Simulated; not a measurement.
**A computed series for WSi2: response to strain**

Base system: WSi2 (space group I4/mmm, No. 139; relaxed with 0.1 eV smearing).

```
CELL_PARAMETERS angstrom
     -1.61446     1.61446     3.93486
      1.61446    -1.61446     3.93486
      1.61446     1.61446    -3.93486
ATOMIC_POSITIONS crystal
  W  0.00000 0.00000 0.00000
  Si 0.33452 0.33452 0.00000
  Si 0.66548 0.66548 0.00000
```

Cartesian axes are those of the cell as printed.

Strains are applied to the cell and any free atomic positions relax; under biaxial strain the out-of-plane vector relaxes too.

The values are results of PBE (PAW, no spin-orbit coupling), not measurements.

Notes on the quantities. pressure: mean of the normal stresses, compression positive; energy relative to the base: free energy F.

```tsv
change	pressure	energy relative to the base	shortest interatomic distance
base	0.0 GPa	0 meV/atom	2.605 Å
biaxial strain −3.84 %, plane normal [001], relaxed out of plane	14.7 GPa	+68 meV/atom	2.569 Å
biaxial strain −2.28 %, plane normal [001], relaxed out of plane	8.3 GPa	+23 meV/atom	2.592 Å
biaxial strain −0.74 %, plane normal [001], relaxed out of plane	2.5 GPa	+2.4 meV/atom	2.615 Å
biaxial strain +0.51 %, plane normal [001], relaxed out of plane	-1.7 GPa	+1.1 meV/atom	2.598 Å
biaxial strain +1.82 %, plane normal [001], relaxed out of plane	-5.6 GPa	+14 meV/atom	2.582 Å
isotropic strain −1.42 %	10.3 GPa	+18 meV/atom	2.578 Å
uniaxial strain ε_xx = +0.81 %	-1.7 GPa	+1.1 meV/atom	2.603 Å
uniaxial strain ε_yy = −0.13 %	0.3 GPa	0.0 meV/atom	2.605 Å
tensor shear ε_xy = +0.62 %	0.0 GPa	+1.3 meV/atom	2.605 Å
```

Stability against distortions was not tested. The final runs are not spin-polarised.
